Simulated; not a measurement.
**MoSe2, alloy series**

Start from MoSe2 in the 2H-MoS2 type structure (space group P6_3/mmc, No. 194; a = 3.3049 Å, c = 13.0914 Å; layered, stacked along the Cartesian z axis).

The other end (x = 1) is MoS2 (space group P6_3/mmc, No. 194; layered, stacked along the Cartesian z axis): 18.07 Å³/atom, gap 1.01 eV.

S replaces a fraction x of Se; each row is one arrangement (x, atoms in the cell, starting space group or random), fully relaxed.

The values are results of an electronic-structure code, r2SCAN+rVV10, PAW, cutoff 500 eV, no spin-orbit coupling, earlier PAW set, not measurements.

| case | band gap | mixing energy | density |
|---|---|---|---|
| base | 0.98 eV | – | 6.81 g/cm³ |
| x(S) = 0.25, 12 atoms, Pmm2 | 0.87 eV | +4 meV/atom | 6.37 g/cm³ |
| x(S) = 0.375, 12 atoms, P3m1 | 0.50 eV | +9 meV/atom | 6.16 g/cm³ |
| x(S) = 0.5, 12 atoms, Pm | 0.88 eV | +5 meV/atom | 5.91 g/cm³ |
| x(S) = 0.625, 12 atoms, Pm | 0.75 eV | +8 meV/atom | 5.68 g/cm³ |

In the x(S) = 0.375 cell, three of the four layers carry S on one face and Se on the other, and the fourth is pure MoSe2. The gaps belong to these arrangements, not to x alone.

These are small ordered cells, not random alloys; other orderings at the same x differ. No phonon test of stability was made.
